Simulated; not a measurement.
# Step by step: formation energy of WS2 (P6₃/mmc) from the elements

We look at the formation energy of WS2 (P6₃/mmc) from the elements. Reaction: 2 S (Fddd) + W (bcc) → WS2 (P6₃/mmc). A negative value means that the right-hand side lies lower. The value is per atom of the solid.

WS2 (P6₃/mmc), 6 atoms in the cell; spin state with PBE: run without spin. Conventional cell: a = b = 3.154 Å, c = 12.146 Å, α = β = 90.00°, γ = 120.00°.

Setting: static, neutral cells (PAW) whose structures rest at the PBE+D3(BJ) level. The program runs with its PAW set soft_1. Other levels take these structures. The lattices are those relaxed with PBE+D3(BJ), so at other levels the solids can be strained, which adds to the spread. Larger cells are relaxed from a start prepared with the learned potential CHGNet, on a coarser mesh till forces fall under 0.03 eV/Å, which some starts already meet. Spin-orbit coupling is left out. No Hubbard U is applied.

Total energies of the cells in eV, at zero smearing width. They compare only within one column; the weights balance every element.

```json
[
 {"cell": "WS2 (P6₃/mmc)", "atoms": "6", "weight": "+8", "PBE+D3(BJ)": "-24387.51414", "LDA": "-23745.01967"},
 {"cell": "S (Fddd)", "atoms": "32", "weight": "−1", "PBE+D3(BJ)": "-28872.18946", "LDA": "-27823.40384"},
 {"cell": "W (bcc)", "atoms": "1", "weight": "−16", "PBE+D3(BJ)": "-10386.61227", "LDA": "-10130.67835"}
]
```

PBE+D3(BJ): 8 × (-24387.51414) − (-28872.18946) − 16 × (-10386.61227) = -42.127 eV; dividing by 48 atoms gives -0.88 eV/atom.

LDA: 8 × (-23745.01967) − (-27823.40384) − 16 × (-10130.67835) = -45.900 eV; dividing by 48 atoms gives -0.96 eV/atom.

What follows from the PBE+D3(BJ) value: A formula unit of WS2 has 3 atoms, so it forms with -0.8777 × 3 = -2.633 eV, or -254.0 kJ/mol at 96.485 kJ/mol per eV.
